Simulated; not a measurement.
# (CaTiO3)1/(SrVO3)4 cubic perovskite (001) superlattice on SrTiO3 (CaTiO3 held in this type, which need not be the stable form; untilted, as the cell's symmetry holds it, where a distortion can lie lower; ending in P4mm with a mean c/a of 0.97, so no longer cubic)

A (001) superlattice of 1 unit cells of CaTiO3 and 4 of SrVO3 (both in the cubic perovskite type), in-plane lattice that of SrTiO3; the cell holds Ca1O15Ti1Sr4V4 (CaTiO3 held in this type, which need not be the stable form; untilted, as the cell's symmetry holds it, where a distortion can lie lower; ending in P4mm with a mean c/a of 0.97, so no longer cubic).

Calculation: PBE (plane waves to 420 eV, PAW). Scalar-relativistic, without spin–orbit coupling; the runs are not spin-polarised. Its k-point mesh 9×9×2, Fermi–Dirac width 0.05 eV.

* **period**: 19.07 Å
* **in-plane lattice vector**: 3.936 Å
* **strain of bulk CaTiO3 held on this lattice, in plane and along the normal**: +1.40 %, then -0.79 %
* **strain of bulk SrVO3 held on this lattice, in plane and along the normal**: +2.03 %, then -1.38 %

```yaml
crystal:
  lattice:
    - [3.93647, 0.00000, 0.00000]
    - [0.00000, 3.93647, 0.00000]
    - [0.00000, 0.00000, 19.07349]
  atoms:
    - { symbol: Ca, position: [0.00000, 0.00000, 0.99889] }
    - { symbol: O, position: [0.50000, 0.50000, 0.99736] }
    - { symbol: Ti, position: [0.50000, 0.50000, 0.09837] }
    - { symbol: O, position: [0.50000, 0.00000, 0.09694] }
    - { symbol: O, position: [0.00000, 0.50000, 0.09694] }
    - { symbol: Sr, position: [0.00000, 0.00000, 0.20083] }
    - { symbol: O, position: [0.50000, 0.50000, 0.20156] }
    - { symbol: V, position: [0.50000, 0.50000, 0.30199] }
    - { symbol: O, position: [0.50000, 0.00000, 0.30166] }
    - { symbol: O, position: [0.00000, 0.50000, 0.30166] }
    - { symbol: Sr, position: [0.00000, 0.00000, 0.40119] }
    - { symbol: O, position: [0.50000, 0.50000, 0.40136] }
    - { symbol: V, position: [0.50000, 0.50000, 0.50093] }
    - { symbol: O, position: [0.50000, 0.00000, 0.50098] }
    - { symbol: O, position: [0.00000, 0.50000, 0.50098] }
    - { symbol: Sr, position: [0.00000, 0.00000, 0.60089] }
    - { symbol: O, position: [0.50000, 0.50000, 0.60086] }
    - { symbol: V, position: [0.50000, 0.50000, 0.70072] }
    - { symbol: O, position: [0.50000, 0.00000, 0.70083] }
    - { symbol: O, position: [0.00000, 0.50000, 0.70083] }
    - { symbol: Sr, position: [0.00000, 0.00000, 0.80084] }
    - { symbol: O, position: [0.50000, 0.50000, 0.80048] }
    - { symbol: V, position: [0.50000, 0.50000, 0.89991] }
    - { symbol: O, position: [0.50000, 0.00000, 0.90093] }
    - { symbol: O, position: [0.00000, 0.50000, 0.90093] }
```
